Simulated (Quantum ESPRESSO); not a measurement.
## How a calculation on Mg₁₃Al₁₄ (Im-3m, 27 atoms in the cell) responds to its settings

```xyz
27
Lattice="-5.0987 5.0987 5.0987 5.0987 -5.0987 5.0987 5.0987 5.0987 -5.0987" Properties=species:S:1:pos:R:3 pbc="T T T"
Mg     0.0000     0.0000     0.0000
Mg     5.0987     1.5939     1.5939
Mg     0.0000     3.5047     3.5047
Mg    -1.5939     5.0987     1.5939
Mg     1.5939     5.0987    -1.5939
Mg     5.0987    -1.5939     1.5939
Mg     5.0987     1.5939    -1.5939
Mg     1.5939     5.0987     1.5939
Mg     3.5047     0.0000     3.5047
Mg     1.5939    -1.5939     5.0987
Mg    -1.5939     1.5939     5.0987
Mg     1.5939     1.5939     5.0987
Mg     3.5047     3.5047     0.0000
Al     3.3564    -3.3564     3.3564
Al     1.7422    -1.7422     1.7422
Al     3.3564     3.3564     3.3564
Al     1.7422     1.7422     1.7422
Al    -3.3564     3.3564     3.3564
Al    -1.7422     1.7422     1.7422
Al     1.7422     1.7422    -1.7422
Al     3.3564     3.3564    -3.3564
Al     0.0000     0.0000     7.1376
Al     0.0000     0.0000     3.0597
Al     7.1376     0.0000     0.0000
Al     3.0597     0.0000     0.0000
Al     0.0000     7.1376     0.0000
Al     0.0000     3.0597     0.0000
```

Base run A: PBEsol, GBRV 1.5 ultrasoft (PBESOL) pseudopotentials run with Quantum ESPRESSO 7.5, self-consistent single point.

Its settings: ecutwfc = 40 Ry; ecutrho = 200 Ry; occupations = smearing; smearing = fd; degauss = 0.0099958 Ry; potentials = {Mg: mg_pbesol_v1.4.uspp.F.UPF, Al: al_pbesol_v1.uspp.F.UPF}; K_POINTS = automatic 3 3 3 0 0 0; conv_thr = 1e-10 Ry; mixing_beta = 0.5.

The starting cell comes from a database of computed structures (which also holds hypothetical and non-ambient phases and stackings), without a prior relaxation at this level.

ΔF is the free energy per atom less that of run A. 

Run A gave: pressure (GPa) -1.12; largest force (eV/Å) 0.132; iterations 12.

Runs:
- B: nosym: default → true
- C: nosym: default → true; noinv: default → true
- D: force_symmorphic: default → true
- E: use_all_frac: default → true

Which runs reach the base run's state, and which of all the runs, A included, need the fewest iterations (ties are possible)?

Runs B, C, D, E reached the same state as A (within 1 meV/atom). A, D and E tie for the fewest iterations, at 12. These three do the same work (4 k-points, 48 symmetry operations). Without symmetry, B has 14 k-points and C has 27.

```json
[
 {"run": "A", "ΔF (meV/atom)": "0.00", "pressure (GPa)": "-1.12", "largest force (eV/Å)": "0.132", "iterations": "12"},
 {"run": "B", "ΔF (meV/atom)": "0.00", "pressure (GPa)": "-1.12", "largest force (eV/Å)": "0.132", "iterations": "14"},
 {"run": "C", "ΔF (meV/atom)": "0.00", "pressure (GPa)": "-1.12", "largest force (eV/Å)": "0.132", "iterations": "14"},
 {"run": "D", "ΔF (meV/atom)": "0.00", "pressure (GPa)": "-1.12", "largest force (eV/Å)": "0.132", "iterations": "12"},
 {"run": "E", "ΔF (meV/atom)": "0.00", "pressure (GPa)": "-1.12", "largest force (eV/Å)": "0.132", "iterations": "12"}
]
```
